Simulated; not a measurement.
For ScAlMgO4 (R3m, No. 160, 7 atoms in the cell; start mp-1221961), LDA (PAW) gives:

- lattice constant a: 3.207 Å
- c axis length: 24.563 Å
- bulk modulus B0: 186 GPa
- cohesive energy: 7.15 eV/atom
- band gap: 4.48 eV

Problem. What does r²SCAN (plane waves, PAW) give for the same quantities?

Solution. 
- lattice constant a: 3.240 Å (grows by 1.0 %)
- lattice parameter c: 24.819 Å (grows by 1.0 %)
- bulk modulus: 180 GPa (drops by 3.2 %)
- cohesive energy: 6.33 eV/atom (drops by 0.82 eV/atom)
- band gap: 5.07 eV (increases by 0.59 eV)

Changes are worked out from the printed values.

Unless a cell is named, each level is at its own relaxed cell (LDA 10.42, r²SCAN 10.75 Å³/atom).

Density-functional gaps are differences of (generalised) Kohn–Sham levels.

Caveats: the bulk modulus is −V dP/dV from two relaxed cells at ±2 % in volume (LDA, r²SCAN); the relaxation could not lower the start's symmetry, so the cell can be a saddle point above a distorted one (LDA, r²SCAN). The program's density-functional and Hartree–Fock values are scalar-relativistic unless marked +SOC, with PAW data made under PBE.

The cell is an ordered model, with Mg and Al in separate layers. In real ScAlMgO4 (R-3m), Mg and Al share one site at random.
